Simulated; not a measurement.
## SnO2: response to strain

The reference is SnO$_{2}$ in the rutile structure (space group P4_2/mnm, No. 136).

```
CELL_PARAMETERS angstrom
      4.82757     0.00000     0.00000
      0.00000     4.82757     0.00000
      0.00000     0.00000     3.23813
ATOMIC_POSITIONS crystal
  Sn 0.00000 0.00000 0.00000
  Sn 0.50000 0.50000 0.50000
  O  0.30658 0.30658 0.00000
  O  0.80658 0.19342 0.50000
  O  0.19342 0.80658 0.50000
  O  0.69342 0.69342 0.00000
```

Cartesian axes are those of the cell as printed.

Strains are applied to the cell and any free atomic positions relax.

All numbers come from PBE (PAW, no spin-orbit coupling).

| uniaxial strain ε_xx (%) | band gap (eV) |
|---|---|
| -1.8 | 0.85 |
| -1.2 | 0.79 |
| -0.6 | ? |
| 0 | 0.68 |

Task: Fit E_g = E₀ + Dε (ε in %) to the rows shown and predict the withheld row.

Result: Least squares on the printed values gives E₀ = 0.68 eV, D = -94.0 meV per % of strain (largest residual 0.00 eV); this predicts 0.74 eV, and the run gives 0.73 eV, in agreement.

Stability against distortions was not tested.
